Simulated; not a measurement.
Consider a (111) superlattice of 4 double layers of ZnSe and 5 of CdS (both in the zinc blende type), in-plane lattice that of CdS; the cell holds Zn4Se4Cd5S5 (CdS held in this type, which need not be the stable form). Offsets are the edge of CdS less that of ZnSe. Slopes are taken along the normal, in the direction from cation to anion of the bonds parallel to it.

Levels used, each named beside its values: PBE (plane waves to 420 eV, PAW); HSE06 (plane waves to 420 eV, PAW). Geometries and values that name no level are of the first. No spin–orbit coupling; PBE gaps are too small against experiment. Its k-point mesh 9×9×1, Fermi–Dirac width 0.01 eV. HSE06 ran on meshes of its own (6×6×2); its edges and gaps are taken over the mesh and over extra points off it, mostly where PBE has its edges.

**Question.** Predict its period, its PBE gap, the slopes of the potential and the valence offset.

**Answer.** 
| Item | Result |
|---|---|
| period | 30.13 Å |
| in-plane lattice vector | 4.191 Å |
| strain of bulk ZnSe held on this lattice, in plane and along the normal | +3.38 %, then -1.93 % |
| PBE gap of the superlattice over the mesh and listed points off it | 0.74 eV |
| slope of the mean potential energy in ZnSe | -0.6 MV/cm × e |
| slope of the mean potential energy in CdS | +0.9 MV/cm × e |
| valence offset, CdS less ZnSe (PBE) | -0.39 eV |
| valence offset, CdS less ZnSe (HSE06 edges on the PBE line-up) | -0.43 eV |
